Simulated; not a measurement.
Base system: GaS in the beta-GaS type structure (space group P6_3/mmc, No. 194; layered, stacked along the Cartesian z axis).

```
CELL_PARAMETERS angstrom
      3.57932     0.00000     0.00000
     -1.78966     3.09978     0.00000
      0.00000     0.00000    15.56521
ATOMIC_POSITIONS crystal
  Ga 0.33333 0.66667 0.17171
  Ga 0.66667 0.33333 0.67171
  Ga 0.66667 0.33333 0.82829
  Ga 0.33333 0.66667 0.32829
  S  0.33333 0.66667 0.60286
  S  0.66667 0.33333 0.10286
  S  0.66667 0.33333 0.39714
  S  0.33333 0.66667 0.89714
```

All numbers come from r2SCAN+rVV10, spin-orbit coupling left out.

Base values:

- Width of the top valence band: 2.08 eV
- Valence-band top at Γ: 0.00, -1.39, -1.50 eV
- Density: 3.91 g/cm³

Now apply this change: a negative pressure, −1 GPa.

### Question
What happens to the width of the top valence band?

### Answer
The width of the top valence band falls by 0.177 eV (2.08 eV → 1.91 eV).

### Question
Predict the new valence-band top at Γ.

### Answer
The valence-band top at Γ (three highest levels, from the VBM) becomes 0.00, -1.06, -1.35 eV (base: 0.00, -1.39, -1.50 eV).

### Question
What happens to the density?

### Answer
The density decreases by 0.19 g/cm³ to 3.72 g/cm³.

The levels and masses belong to the bands next to the band gap. Load acts through the strain it causes; cell and atoms are relaxed under it. Stability against distortions was not tested.
